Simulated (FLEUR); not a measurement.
A self-consistent single point of Mo3Si (Pm-3n, 8 atoms in the cell) with FLEUR.

Method of the run: PBE, all-electron FLAPW (FLEUR), scalar-relativistic valence.

The change in words: lattice scaled by 0.98. Reference geometry:
```
Mo3Si
1.0
    4.93890     0.00000     0.00000
    0.00000     4.93890     0.00000
    0.00000     0.00000     4.93890
Si Mo
2 6
Cartesian
  2.46945   2.46945   2.46945
  0.00000   0.00000   0.00000
  1.23473   0.00000   2.46945
  2.46945   1.23473   0.00000
  2.46945   3.70418   0.00000
  3.70418   0.00000   2.46945
  0.00000   2.46945   3.70418
  0.00000   2.46945   1.23473
```

Reference input (self-consistent single point, DFT, PBE, all-electron FLAPW (FLEUR), scalar-relativistic valence): Kmax = 3.8 1/bohr; GmaxXC = 15.2 1/bohr; xcFunctional = pbe; jspins = 1; l_soc = F; mode = gauss; fermiSmearingEnergy = 0.00734986 Htr; mesh (inpgen div1-3) = 5 5 5; inpgen gamma flag = false; Gmax = 15.2 1/bohr; numbands = 0; maxIterBroyd = 15. This run's input differs from it in these lines:

```diff
@@ -3,5 +3,5 @@
 &input film=f /
-9.3331683569 0.0000000000 0.0000000000
-0.0000000000 9.3331683569 0.0000000000
-0.0000000000 0.0000000000 9.3331683569
+9.1465049898 0.0000000000 0.0000000000
+0.0000000000 9.1465049898 0.0000000000
+0.0000000000 0.0000000000 9.1465049898
 1.0
@@ -49,5 +49,5 @@
          <bravaisMatrix>
-            <row-1>    9.3331683568999999     0.0000000000000000     0.0000000000000000</row-1>
-            <row-2>    0.0000000000000000     9.3331683568999999     0.0000000000000000</row-2>
-            <row-3>    0.0000000000000000     0.0000000000000000     9.3331683568999999</row-3>
+            <row-1>    9.1465049898000004     0.0000000000000000     0.0000000000000000</row-1>
+            <row-2>    0.0000000000000000     9.1465049898000004     0.0000000000000000</row-2>
+            <row-3>    0.0000000000000000     0.0000000000000000     9.1465049898000004</row-3>
          </bravaisMatrix>
```

Log, with long lists cut:

```
 Iteration:     1   Distance:      15.79824162 me/bohr^3
 Iteration:     2   Distance:      14.20490033 me/bohr^3
 Iteration:     3   Distance:       5.82248017 me/bohr^3
 Iteration:     4   Distance:       3.34840702 me/bohr^3
 Iteration:     5   Distance:       2.37587766 me/bohr^3
   [... 8 lines left out ...]
 Iteration:    14   Distance:       0.00002670 me/bohr^3
 Iteration:    15   Distance:       0.00001427 me/bohr^3
 Iteration:    16   Distance:       0.00001302 me/bohr^3
 Iteration:    17   Distance:       0.00000507 me/bohr^3
 Run finished successfully
 Stop message:
   Structural relaxation: Done

[file out, last iteration]
             iter=     18
[...]
          total density-effective poten   -4.0464013839E+04
          total charge density-energy d   -7.8570236827E+02
 Updated energy parameters for spin:           1
[...]
 fermi energy and band-weighting factors:

[...]
FERMIE:
          first approx. to ef    (T=0)  :   0.625671 htr   (energy of the highest occ. eigenvalue)
          number of occ. states  (T=0)  :        458
          first approx. to seigv (T=0)  : -22.420346 htr
          sum of weights of occ. states :  46.064000
          sum of semicore charge        :   0.000000 e
          fermi energy=   0.62157 har   work function= -16.91367 ev
          number of valence electrons=  92.00000
     band-weighting factor for spin=    1
   [... lines left out ...]
          total moment                 =     0.00000
 Direct bandgap for spin            1 :    1.5821404435207631E-002  Htr
 ---->    free energy=                    -24877.6813874054 htr
   [... lines left out ...]
      extrapolation for T->0
 ---->    total electron energy=          -24877.6813874054 htr
 ***** TOTAL FORCES ON ATOMS *****
 TOTAL FORCE FOR ATOM TYPE=  1  X=  4.573   Y=  4.573   Z=  4.573
                       FX_TOT= 0.000000 FY_TOT= 0.000000 FZ_TOT= 0.000000
 TOTAL FORCE FOR ATOM TYPE=  2  X=  2.287   Y=  0.000   Z=  4.573
                       FX_TOT= 0.000000 FY_TOT= 0.000000 FZ_TOT= 0.000000
 Structural relaxation: Done
```

The run converged in 17 iterations. FLEUR gives forces in its relaxation mode, with a further iteration, so its stop message speaks of a relaxation. Against the reference run the total energy goes up by 12.4 meV/atom. With mode = gauss FLEUR sets the entropy term to zero, so what the log calls the free energy and the extrapolation for T->0 are both the internal energy at this smearing.

The starting cell has typed, rounded lattice constants, without a prior relaxation at this level. Its lattice was rescaled by a random factor within 2.5 % of one. For this run, on top of that: lattice scaled by 0.98. Spin polarisation is off. Values depend on the basis (sphere radii, cutoffs, local orbitals), which need not be converged. The log's line on a gap gives a spacing of levels on this mesh, which the program prints for metals too.
